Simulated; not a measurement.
zinc blende InN, (111) cell, strained to GaN (InN held in this type, which need not be the stable form; held in plane at the lattice of GaN): strain -9.91 and -9.91 % in plane, +6.53 % along the normal after relaxing.

```yaml
crystal:
  lattice:
    - [3.21632, 0.00000, 0.00000]
    - [-1.60816, 2.78542, 0.00000]
    - [0.00000, 0.00000, 9.31596]
  atoms:
    - { symbol: In, position: [0.00000, 0.00000, 0.01117] }
    - { symbol: N, position: [0.00000, 0.00000, 0.23883] }
    - { symbol: In, position: [0.33333, 0.66667, 0.34451] }
    - { symbol: N, position: [0.33333, 0.66667, 0.57216] }
    - { symbol: In, position: [0.66667, 0.33333, 0.67784] }
    - { symbol: N, position: [0.66667, 0.33333, 0.90549] }
```

Levels used, each named beside its values: PBE (plane waves to 420 eV, PAW); PBE with spin-orbit coupling (plane waves to 420 eV, PAW). Geometries and values that name no level are of the first. Values not marked SOC have no spin–orbit coupling; PBE gaps are too small against experiment. Its k-point mesh 12×12×4, Fermi–Dirac width 0.01 eV.

All levels ran on one geometry.

```json
[
 {"level": "PBE", "mesh": "12×12×4", "gap (eV)": "under 0.05", "valence edge over the mean potential (eV)": "–", "conduction edge (eV)": "–"},
 {"level": "PBE+SOC", "mesh": "12×12×4", "gap (eV)": "under 0.05", "valence edge over the mean potential (eV)": "–", "conduction edge (eV)": "–"}
]
```
